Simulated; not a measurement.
## Element substitutions in GaN

The parent structure is GaN in the wurtzite structure (space group P6_3mc, No. 186).

```cif
data_Ga2N2
_chemical_formula_sum 'Ga2 N2'
_space_group_name_H-M_alt 'P 1'
_space_group_IT_number 1
_cell_length_a 3.18330
_cell_length_b 3.18330
_cell_length_c 5.18388
_cell_angle_alpha 90.000
_cell_angle_beta 90.000
_cell_angle_gamma 120.000
loop_
_space_group_symop_operation_xyz
  'x, y, z'
loop_
_atom_site_label
_atom_site_type_symbol
_atom_site_fract_x
_atom_site_fract_y
_atom_site_fract_z
_atom_site_occupancy
Ga1 Ga 0.66667 0.33333 0.00099 1
Ga2 Ga 0.33333 0.66667 0.50099 1
N1 N 0.66667 0.33333 0.62421 1
N2 N 0.33333 0.66667 0.12421 1
```

Each row replaces one element on all its sites; cell and atoms are relaxed.

All numbers come from r2SCAN (PAW, no SOC), earlier PAW set.

Base values:

| Item | Value |
|---|---|
| c/a ratio | 1.628 |

Q: The aim is a c/a ratio between 2.131 and 2.285. Which of these changes reaches it?
(A) Ga → Ge
(B) N → C
(C) N → P

A: A, Ga → Ge. It gives 2.181; N → P gives 1.649; N → C gives 1.738. Changes not listed may reach it too

Whether these cells are dynamically stable was not tested. As relaxed here, GaC and GeN are hypothetical phases, not in the database extracts checked. For GaP in this form, whether it has been made was not checked. The final runs are not spin-polarised. GeN changed shape or symmetry markedly on relaxing and may have left the parent's structure type. This is not the structure that GaP has at room temperature and ambient pressure.
